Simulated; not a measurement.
Take Mo in the bcc (W type) structure (space group Im-3m, No. 229) as the base.

```
CELL_PARAMETERS angstrom
     -1.56478     1.56478     1.56478
      1.56478    -1.56478     1.56478
      1.56478     1.56478    -1.56478
ATOMIC_POSITIONS crystal
  Mo 0.00000 0.00000 0.00000
```

The other end (x = 1) is Cr in the bcc (W type) structure (space group Im-3m, No. 229; non-magnetic): 11.14 Å³/atom, gap zero.

The values are results of PBEsol, without spin-orbit coupling, not measurements.

Base values:

The volume per atom comes out as 15.33 Å³. The band gap is zero.

Modification: Cr replaces 75.0 % of the Mo, ordered in a cell of 4 atoms (starting symmetry Immm) and fully relaxed.

Tabulated Pauling electronegativity and covalent radius: Mo 2.16, 1.54 Å; Cr 1.66, 1.39 Å.

Starting cell:

```
CELL_PARAMETERS angstrom
      0.00000     0.00000    -2.89960
     -2.89960     2.89960     0.00000
      4.34940     1.44980     1.44980
ATOMIC_POSITIONS crystal
  Cr 0.00000 0.00000 0.00000
  Mo 0.50000 0.50000 0.00000
  Cr 0.25000 0.75000 0.50000
  Cr 0.75000 0.25000 0.50000
```

Problem. What does the calculation give for the mixing energy after the change?

Solution. The mixing energy amounts to +0.08 eV/atom (to 0.01 eV only: unlike meshes or grids).

Problem. Predict the new volume per atom.

Solution. The volume per atom shrinks by 3.04 Å³ (15.33 Å³ → 12.29 Å³).

Problem. Predict the new band gap.

Solution. The band gap remains zero.

These are small ordered cells, not random alloys; other orderings at the same x differ. No phonon test of stability was made. Seeded moments were not kept for x(Cr) = 0.75, 4 atoms, Immm and Mo → Cr. The final runs are not spin-polarised. Real Cr is antiferromagnetic at low temperature and ambient pressure, an order that this cell doesn't hold.
